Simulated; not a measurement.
Starting structure for a constructed model of the (0001) surface of 4H silicon carbide, Si-terminated, (√3x√3)R30° Ge adatom at H3 (bottom of the slab: 3 H on 3 bottom sites).

```
CELL_PARAMETERS angstrom
      4.64113     2.67956     0.00000
     -4.64113     2.67956     0.00000
      0.00000     0.00000    27.00000
ATOMIC_POSITIONS crystal
  C  0.00000 0.00000 0.33855
  C  0.33333 0.66667 0.33855
  C  0.66667 0.33333 0.33855
  Si 0.00000 0.33333 0.36204
  Si 0.33333 0.00000 0.36204
  Si 0.66667 0.66667 0.36204
  C  0.00000 0.33333 0.43258
  C  0.33333 0.00000 0.43258
  C  0.66667 0.66667 0.43258
  Si 0.00000 0.00000 0.45581
  Si 0.33333 0.66667 0.45581
  Si 0.66667 0.33333 0.45581
  C  0.00000 0.00000 0.52613
  C  0.33333 0.66667 0.52613
  C  0.66667 0.33333 0.52613
  Si 0.00000 0.66667 0.54962
  Si 0.33333 0.33333 0.54962
  Si 0.66667 0.00000 0.54962
  C  0.00000 0.66667 0.62016
  C  0.33333 0.33333 0.62016
  C  0.66667 0.00000 0.62016
  Si 0.00000 0.00000 0.64339
  Si 0.33333 0.66667 0.64339
  Si 0.66667 0.33333 0.64339
  H  0.00000 0.00000 0.29670
  H  0.33333 0.66667 0.29670
  H  0.66667 0.33333 0.29670
  Ge 0.00000 0.33333 0.70330
```

Computed with PBE (plane waves to 420 eV, PAW).

Set-up: 28 atoms, 11.0 Å thick at the start with caps and adatoms (thin: gaps and levels are the slab's own); mesh 6x6x1; 0.025 eV smearing; dipole correction on; 6 atoms held, the rest relaxed; held to the start's symmetry, so lower structures may exist; spin-polarised, no spin-orbit, no U. Held atoms (counted from 1): 1, 2, 3, 4, 5, 6.

**Question.** Which atoms move most when this structure relaxes, how far, and what energy is gained?

**Answer.** the energy falls by 0.51 eV. In PBE it lies 0.14 eV a 1x1 cell over the lowest computed structure of the same composition ((√3x√3)R30° Ge adatom at T4). Moves over a fifth of the largest (Å, atoms counted from 1):

```tsv
atom	Δx	Δy	Δz
Ge28	0.00	0.00	0.30
```

Path of the relaxation:

```csv
step,E − E_final (eV)
1,0.507
2,0.042
3,0.002
4,0.000
5,0.000
```
